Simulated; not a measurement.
Base system: GaN in the zinc blende structure (space group F-43m, No. 216; a = 4.498 Å).

The other end (x = 1) is InN in the zinc blende structure (space group F-43m, No. 216): 15.62 Å³/atom, gap zero; this end may not be an ambient phase.

Calculations: r2SCAN, PAW, 500 eV (no SOC).

Before the change:

The valence-band top at Γ is 0.00, 0.00, 0.00 eV.

Perturbation: In replaces 75.0 % of the Ga, ordered in a cell of 8 atoms (starting symmetry P-4m2) and fully relaxed.

Tabulated Pauling electronegativity and covalent radius: Ga 1.81, 1.22 Å; In 1.78, 1.42 Å.

Starting cell:

```yaml
crystal:
  lattice:
    - [0.00000, -2.44164, -2.44164]
    - [0.00000, -2.44164, 2.44164]
    - [-9.76654, 0.00000, 0.00000]
  atoms:
    - { symbol: N, position: [0.50000, 0.00000, 0.62500] }
    - { symbol: N, position: [0.00000, 0.50000, 0.37500] }
    - { symbol: N, position: [0.50000, 0.00000, 0.12500] }
    - { symbol: N, position: [0.00000, 0.50000, 0.87500] }
    - { symbol: In, position: [0.00000, 0.00000, 0.00000] }
    - { symbol: In, position: [0.50000, 0.50000, 0.75000] }
    - { symbol: In, position: [0.00000, 0.00000, 0.50000] }
    - { symbol: Ga, position: [0.50000, 0.50000, 0.25000] }
```

Problem. Predict the new mean first-shell distances.

Solution. The mean first-shell distances amounts to Ga–N 1.994 Å (end compound 1.948 Å), In–N 2.152 Å (end compound 2.165 Å).

Problem. How does this affect the valence-band top at Γ?

Solution. The valence-band top at Γ (three highest levels, from the VBM) becomes 0.00, 0.00, -0.23 eV (base: 0.00, 0.00, 0.00 eV).

These are small ordered cells, not random alloys; other orderings at the same x differ. No phonon test of stability was made. All final runs are without spin polarisation. This is not the structure that GaN has at room temperature and ambient pressure. This is not the structure that InN has at room temperature and ambient pressure. The zero or small gap of In3GaN4 and InN can change with the level of theory.
